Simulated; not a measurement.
Co_Si in 4H silicon carbide: one set of geometries, relaxed with PBE, evaluated (PAW, plane waves to 420 eV, 500 eV under r2SCAN) with PBE, r2SCAN.

Set-up: 256-site cell; 2×2×1 shifted k-points; start: the Si(h) site; charged states image-corrected; no Hubbard U; finite-size errors of tenths of an eV; flagged in the runs: a host whose relaxation on this sampling wasn't shown to rest.

```json
[
 {"quantity": "host gap (eV)", "PBE": "2.22", "r2SCAN": "?"},
 {"quantity": "ε(+1/0) above the VBM (eV)", "PBE": "0.80", "r2SCAN": "?"},
 {"quantity": "ε(0/−1) above the VBM (eV)", "PBE": "1.27", "r2SCAN": "?"},
 {"quantity": "ε(−1/−2) above the VBM (eV)", "PBE": "1.75", "r2SCAN": "?"},
 {"quantity": "neutral formation energy against hcp Co, ferromagnetic, silicon (eV)", "PBE": "3.85", "r2SCAN": "?"},
 {"quantity": "largest moment on one atom at charge 0 (μB)", "PBE": "0.57", "r2SCAN": "?"},
 {"quantity": "largest moment on one atom at charge −1 (μB)", "PBE": "1.17", "r2SCAN": "?"},
 {"quantity": "largest moment on one atom at charge −2 (μB)", "PBE": "1.74", "r2SCAN": "?"}
]
```

Task: Given the lower rungs, what does r2SCAN give?

Result: 
- host gap (eV), r2SCAN: 2.59
- ε(+1/0) above the VBM (eV), r2SCAN: 0.79
- ε(0/−1) above the VBM (eV), r2SCAN: 1.24
- ε(−1/−2) above the VBM (eV), r2SCAN: 1.69
- neutral formation energy against hcp Co, ferromagnetic, silicon (eV), r2SCAN: 4.05
- largest moment on one atom at charge 0 (μB), r2SCAN: 0.75
- largest moment on one atom at charge −1 (μB), r2SCAN: 1.44
- largest moment on one atom at charge −2 (μB), r2SCAN: 2.00

The program is a quantum-chemistry and plane-wave code.
